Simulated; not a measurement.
LiTaO3 under a change: H interstitial (started 1.78 Å from the nearest host atom), symmetric start

The parent structure is a 10-atom supercell of LiTaO₃ (space group R3c, No. 161; a = 5.1918 Å, c = 13.9220 Å (hexagonal axes)) at its relaxed geometry.

Modification: a neutral H interstitial (started 1.78 Å from the nearest host atom), symmetric start, atoms relaxed at fixed cell.

The values are results of PBE/PAW, no spin-orbit coupling, not measurements. k-mesh 6×6×6 (Γ-centred); smearing 0.01 eV (Fermi–Dirac).

The pressure goes from zero to 1.7 GPa and the largest displacement of a host atom from its site in the perfect cell is 0.13 Å. The final site of the added atom is between 1 Ta at 1.94 Å and 1 Li at 2.04 Å (in line), with three O atoms only slightly farther away than the Li.

Final structure:

```
Li2Ta2HO6
1.0
    5.19181     0.00000     0.00000
   -2.59590     4.49624     0.00000
    0.00000    -2.99749     4.64067
Li Ta O H
2 2 6 1
Cartesian
  2.59590   1.49875   0.49618
  0.00000   0.00000   2.73779
  2.59590   1.49875   4.43623
  0.00000   2.99749   2.07662
  1.97996  -0.04539   3.50187
  4.16251  -1.69200   3.50187
 -0.95067   1.73740   3.50187
  3.64342  -0.09873   1.24539
  0.68869   1.39031   1.24539
 -1.73621   3.20466   1.24539
  0.00000   2.99749   0.13478
```

Cost of the whole job for the changed cell (relaxation, final SCF and bands): roughly 3 core-minutes.

In so small a cell the defect repeats every few ångströms: this is an ordered compound, not a dilute defect. The defect started on the symmetric site and kept its symmetry, so it may sit on a saddle. The defect cell is spin-polarised and ends with 1.0 μB.
